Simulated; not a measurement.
The starting structures come from a database of crystals and need not be the phases stable at ambient conditions.

Given:

```xyz
3
Lattice="3.9661 0.0000 0.0000 -1.9830 3.4347 0.0000 0.0000 0.0000 6.6714" Properties=species:S:1:pos:R:3 pbc="T T T"
Fe     0.0000     0.0000     0.0000
I      0.0000     2.2898     1.6290
I      1.9830     1.1449     5.0423
```

The cell was relaxed by PBE-D3(BJ); by PBEsol it stands under a pressure of -1.6 GPa.

Signs of the converged moments (0: under 0.4 μB), in the order of the atoms: + 0 0.

The collinear ferromagnetic order is imposed and was not compared with others. The moments are laid along axes of the conventional cell, in Cartesian components: c = (0.00, 0.00, 1.00); a = (1.00, 0.00, 0.00); a+2b = (0.00, 1.00, 0.00). Mesh 18×18×8, Fermi-Dirac width 0.05 eV; energies are free energies at that width, and shape anisotropy is left out.

Compute, with PBEsol with self-consistent spin-orbit coupling, the easy direction and the energies of the other directions.

Lowest: the plane normal to c, with a and a+2b equal within the digits shown. Measured FeI2 has its moments along c instead, which this level, without a Hubbard U, misses. E(a) − E(c) = -0.25 meV a cell (-0.43 MJ/m³); E(a+2b) − E(c) = -0.25 meV a cell (-0.43 MJ/m³).
